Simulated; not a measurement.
# Sn: Sn vacancy

Base system: a 16-atom supercell of Sn in the diamond structure (space group Fd-3m, No. 227; a = 6.656 Å) at its relaxed geometry.

It is then changed as follows: a neutral Sn vacancy, atoms relaxed at fixed cell, starting from a slightly rattled geometry.

The values are results of Kohn–Sham DFT with the PBE functional, run with PAW and 420 eV plane waves, no SOC, earlier PAW set, not measurements. Settings: 5×5×5 k-points, 0.05 eV Fermi–Dirac smearing.

The pressure goes from zero to -0.9 GPa and the mean distance from the defect site to its nearest host atoms rises by 4 pm (288 pm → 292 pm).

Final structure:

```xyz
15
Lattice="0.0000 6.6558 6.6558 6.6558 0.0000 6.6558 6.6558 6.6558 0.0000" Properties=species:S:1:pos:R:3 pbc="T T T"
Sn     6.6228     6.4873     3.3357
Sn     6.6248     3.3311     6.4997
Sn    10.3268     6.6479     6.6539
Sn     3.6585     6.6508     6.6599
Sn     6.6269     9.9690     6.8181
Sn     6.6292     6.8058     9.9740
Sn     9.9191     9.9739     9.9882
Sn     4.7593     4.6258     4.6345
Sn     8.0478     7.8851     5.4173
Sn     8.0680     5.3915     7.9111
Sn    11.7880     8.4211     8.4291
Sn     4.7618     8.6755     8.6846
Sn     8.4502    11.7291     8.2339
Sn     8.4447     8.2217    11.7416
Sn    11.7928    11.5303    11.5384
```

Cost of the whole job for the changed cell (relaxation, final SCF and bands): around 80 core-minutes (rough).

In so small a cell the defect repeats every few ångströms: this is an ordered compound, not a dilute defect. The defect cell is not spin-polarised.
